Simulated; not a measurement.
The reference is WSe$_{2}$ (space group P6_3/mmc, No. 194; a = 3.2790 Å, c = 12.7862 Å; layered, stacked along the Cartesian z axis). Axes: x lies along a and z along c of the hexagonal cell.

Level of theory: PBE-D3(BJ), no SOC.

Modification: uniaxial strain ε_xx = +0.60 %, all other strain components held at zero, atoms relaxed at fixed cell.

Problem. Predict the stress tensor and what it implies for the stiffness.

Solution. Stress of the strained cell less that of the base (GPa, compression positive):
```
  -1.18    0.00    0.00
   0.00   -0.22    0.00
   0.00    0.00   -0.07
```

Then −Δσ_ii/ε with ε = 0.0060 gives relaxed-ion elastic constants: C11 ≈ 196 GPa.

Whether these cells are dynamically stable was not tested.
